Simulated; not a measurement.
rock salt CaS, (110) cell, on its own PBE lattice.

```yaml
crystal:
  lattice:
    - [4.03887, 0.00000, 0.00000]
    - [0.00000, 5.71180, 0.00000]
    - [0.00000, 0.00000, 4.03887]
  atoms:
    - { symbol: Ca, position: [0.00000, 0.00000, 0.00000] }
    - { symbol: S, position: [0.00000, 0.50000, 0.00000] }
    - { symbol: Ca, position: [0.50000, 0.50000, 0.50000] }
    - { symbol: S, position: [0.50000, 0.00000, 0.50000] }
```

Levels used, each named beside its values: PBE (plane waves to 420 eV, PAW); PBE with spin-orbit coupling (plane waves to 420 eV, PAW); HSE06 (plane waves to 420 eV, PAW). Geometries and values that name no level are of the first. Values not marked SOC have no spin–orbit coupling; PBE gaps are too small against experiment. Its k-point mesh 8×6×8, Fermi–Dirac width 0.01 eV. HSE06 ran on meshes of its own (5×4×5); its edges and gaps are taken over the mesh and over extra points off it, mostly where PBE has its edges.

All levels ran on one geometry.

| level | mesh | gap (eV) | valence edge over the mean potential (eV) | conduction edge (eV) |
|---|---|---|---|---|
| PBE | 8×6×8 | 2.38 | 2.66 | 5.04 |
| HSE06 | 5×4×5 | (withheld) | (withheld) | (withheld) |
| PBE+SOC | 8×6×8 | 2.35 | 2.69 | 5.04 |

Q: Some entries are withheld; supply them.

A: 
- HSE06, gap (eV): 3.43
- HSE06, valence edge over the mean potential (eV): 2.03
- HSE06, conduction edge (eV): 5.46
